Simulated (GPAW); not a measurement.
Worked example: self-consistent single point of Ti3Si (Fm-3m, 4 atoms in the cell) in GPAW.

Computed with LDA (Perdew-Wang 92), GPAW PAW datasets LDA (gpaw-data 1.0.1) (plane waves; GPAW).

```
CELL_PARAMETERS angstrom
      0.00000     3.21353     3.21353
      3.21353     0.00000     3.21353
      3.21353     3.21353     0.00000
ATOMIC_POSITIONS crystal
  Ti 0.75000 0.75000 0.75000
  Ti 0.25000 0.25000 0.25000
  Ti 0.00000 0.00000 0.00000
  Si 0.50000 0.50000 0.50000
```
Moments meant for the start (each program seeds them in its own way; μB, in the order of the atoms Ti Ti Ti Si): 0.0 0.0 1.0 0.0.

Reference input (self-consistent single point, DFT PBEsol, plane waves, GPAW PAW datasets PBEsol (made by gpaw-setup)): spinpol = true; mode = pw; ecut = 800 eV; xc = PBEsol; kpts = 7 7 7; mesh shift (steps) = 0 0 0; occupations.name = fermi-dirac; occupations.width = 0.05 eV; nbands = -8; convergence.density = 1e-05 e/electron; convergence.energy = 1e-05 eV/electron; symmetry.symmorphic = false. This run's input differs from it in these lines:

```diff
@@ -18,3 +18,3 @@
             mode=PW(800),
-            xc='PBEsol',
+            xc='LDA',
             kpts=(7, 7, 7),
```

Its files differ too (potentials: GPAW PAW datasets LDA (gpaw-data 1.0.1)).

Output (repeated stretches shortened):

```
     iter     time        total  log10-change:  magmom
                         energy   eigst   dens
iter:   1 --:--:--   -29.839833                   +1.0037
iter:   2 --:--:--   -29.805966   -0.82  -1.38    +0.9979
iter:   3 --:--:--   -29.649937   -1.22  -1.40    +1.0772
iter:   4 --:--:--   -29.541091   -0.89  -1.50    +1.1444
iter:   5 --:--:--   -29.864134   -0.70  -1.83    +1.3207
   [... 3 lines left out ...]
iter:   9 --:--:--   -29.539948   -1.69  -2.21    +1.2434
iter:  10 --:--:--   -29.547747   -1.92  -2.63    +1.2428
iter:  11 --:--:--   -29.538578   -2.95  -2.64    +1.2344
   [... lines left out ...]
iter:  22 --:--:--   -29.538486c  -4.85  -3.86    +1.2317
iter:  23 --:--:--   -29.538486c  -6.03  -4.34    +1.2315
iter:  24 --:--:--   -29.538479c  -6.09  -4.34    +1.2313
iter:  25 --:--:--   -29.538477c  -5.74  -4.78    +1.2311
iter:  26 --:--:--   -29.538474c  -6.83  -4.51    +1.2309
iter:  27 --:--:--   -29.538474c  -7.47c -4.83    +1.2308
iter:  28 --:--:--   -29.538473c  -7.19  -4.84    +1.2308
iter:  29 --:--:--   -29.538473c  -7.92c -4.67    +1.2308
iter:  30 --:--:--   -29.538474c  -6.31  -4.69    +1.2308
iter:  31 --:--:--   -29.538473c  -7.87c -4.96    +1.2308
iter:  32 --:--:--   -29.538472c  -8.32c -5.13c   +1.2307
Converged after 32 iterations.

Dipole moment: (0.000000, 0.000000, 0.000000) |e|*Ang

Total magnetic moment: (0.000000, 0.000000, 1.230717)
Local magnetic moments:
   0 Ti ( 0.000000,  0.000000,  0.137691)
   1 Ti ( 0.000000,  0.000000,  0.137691)
   2 Ti ( 0.000000,  0.000000,  0.502599)
   3 Si ( 0.000000,  0.000000, -0.012404)

Energy contributions relative to reference atoms: (reference = -77380.560361)

Kinetic:         +8.549966
Potential:       -7.481466
External:        +0.000000
XC:             -30.465666
Entropy (-ST):   -0.044525
Local:           -0.119043
SIC:             +0.000000
--------------------------
Free energy:    -29.560735
Extrapolated:   -29.538472

Spin contamination: 0.015048 electrons
Showing only first 2 kpts
                      Up                     Down
   [... lines left out ...]
Fermi level: 8.31398
No gap
   [... lines left out ...]
Energy (eV): -29.538472

Forces in eV/Ang:
  0 Ti    0.00000    0.00000    0.00000
  1 Ti    0.00000    0.00000    0.00000
  2 Ti    0.00000   -0.00000   -0.00000
  3 Si    0.00000    0.00000   -0.00000

Stress tensor:
     0.094786     0.000000    -0.000000
     0.000000     0.094786    -0.000000
    -0.000000    -0.000000     0.094786
Stress (GPa, Voigt): [15.1863 15.1863 15.1863 -0.     -0.      0.    ]
```

The run converged in 32 iterations. GPAW prints stress with tension positive. Against the reference run the pressure goes from -11.43 to -15.19 GPa and the size of the net moment goes from 0.38 to 0.31 μB/atom.

The starting cell comes from a database of computed structures (which also holds hypothetical and non-ambient phases and stackings), without a prior relaxation at this level. Its lattice was rescaled by a random factor within 2.5 % of one. The starting moment sat on one of the three Ti atoms, and the run ended with all three Ti moments parallel; other magnetic orders were not tried. With a pressure of about -15 GPa the cell is away from its equilibrium volume at this level.

Cost on one core of a shared machine: roughly 3 min.
